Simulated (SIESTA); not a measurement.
# Several settings converged on MgB2 (P6mm, 3 atoms in the cell)

```xyz
3
Lattice="1.5527 -2.6894 0.0000 1.5527 2.6894 0.0000 0.0000 0.0000 3.5376" Properties=species:S:1:pos:R:3 pbc="T T T"
Mg     0.0000     0.0000     0.0500
B      1.5527     0.8965     1.7688
B      1.5527    -0.8965     1.7688
```

Base method: GGA PBEsol, numerical atomic orbitals DZP, PseudoDojo PBEsol standard norm-conserving potentials (rewritten from UPF to PSML) (SIESTA 5.4.2).

Base settings: XC.functional = GGA; XC.authors = PBEsol; potentials = PseudoDojo PBEsol standard; PAO.BasisSize = DZP; PAO.EnergyShift = 0.005 Ry; MeshCutoff = 400 Ry; kgrid.MonkhorstPack = 6 6 4; OccupationFunction = FD; ElectronicTemperature = 1160.45 K; MaxSCFIterations = 150.

Core times come from one kind of shared machine, to one figure; runs under 30 s give none.

**Shifted k-point meshes**

Only quantities that move along the ladder and can be compared are tabulated.

| kgrid.MonkhorstPack | free energy less the last step's (meV/atom) | pressure (GPa) | largest difference of a force vector from the last step's (eV/Å) | core time / last (rough) |
|---|---|---|---|---|
| 2 2 2 shifted by 0.5 0.5 0.5 | -282.17 | -1.97 | 0.066 | 0.3 |
| 3 3 3 shifted by 0.5 0.5 0.5 | -19.26 | 0.19 | 0.628 | 0.5 |
| 5 5 4 shifted by 0.5 0.5 0.5 | -0.37 | -0.66 | 0.244 | 0.5 |
| 7 7 5 shifted by 0.5 0.5 0.5 | 7.40 | -0.51 | 0.098 | 0.5 |
| 14 14 11 shifted by 0.5 0.5 0.5 | 0.00 | -0.41 | 0.000 | 1 |

Coarsest kgrid.MonkhorstPack that holds the forces within 0.02 eV/Å: not settled: the last two steps still differ by 0.098 eV/Å, over half the tolerance, so the ladder does not show it.

Coarsest kgrid.MonkhorstPack that holds the free energy within 5 meV/atom: not settled: the last two steps still differ by 7.4 meV/atom, over half the tolerance, so the ladder does not show it.

Coarsest kgrid.MonkhorstPack that holds the pressure within 0.5 GPa of the last step, with all finer ones: 5 5 4 shifted by 0.5 0.5 0.5; the step before is off by 0.59 GPa.

**The k-point mesh at a smearing width of 0.05 eV**

In this ladder: ElectronicTemperature = 580.23 K.

The second cell is the first with its lattice scaled by 0.98.

Only quantities that move along the ladder and can be compared are tabulated.

| kgrid.MonkhorstPack | free energy less the last step's (meV/atom) | energy of the compressed cell less the first (meV/atom) | pressure (GPa) | core time / last (rough) |
|---|---|---|---|---|
| 4 4 3 | 53.91 | 14.51 | -0.31 | 0.3 |
| 6 6 5 | 3.32 | 16.27 | -0.14 | 0.3 |
| 9 9 7 | 0.46 | 15.65 | -0.29 | 0.4 |
| 11 11 8 | -0.59 | 14.63 | -0.53 | 0.4 |
| 16 16 12 | 0.00 | 14.86 | -0.47 | 1 |

Coarsest kgrid.MonkhorstPack that holds the energy of the compressed cell less the first within 0.5 meV/atom of the last step, with all finer ones: 11 11 8, at about 0.4 of the last step's time; the step before is off by 0.79 meV/atom.

Coarsest kgrid.MonkhorstPack that holds the free energy within 5 meV/atom of the last step, with all finer ones: 6 6 5, at about 0.3 of the last step's time; the step before is off by 54 meV/atom.

Coarsest kgrid.MonkhorstPack that holds the pressure within 0.1 GPa: not settled: the last two steps still differ by 0.05 GPa, over half the tolerance, so the ladder does not show it.

**The SCF threshold**

In this ladder: SCF.DM.Tolerance = default; SCF.DM.Converge = false; SCF.H.Converge = false; SCF.FreeE.Converge = true.

The mesh stays at the base's, so the ladder's end is converged at best in this setting alone.

Only quantities that move along the ladder and can be compared are tabulated.

```tsv
SCF.FreeE.Tolerance	pressure (GPa)
1.0E-01 eV	-0.10
1.0E-03 eV	-0.34
1.0E-05 eV	-0.31
1.0E-07 eV	-0.27
```

State of the pressure at the end of the ladder: still drifting one way, by 0.07 GPa over the last two steps, so the last step is no safe reference.

On the base run: the starting cell has typed, rounded lattice constants, without a prior relaxation at this level. Its lattice was rescaled by up to half a per cent. One atom was moved a little off its site on purpose. Values carry the incompleteness of an atom-centred basis. Without a gap this mesh is coarse (it stands for a supercell whose shortest vector is 14 Å).

Left out of this page: 1 run of the series failed or unconverged.
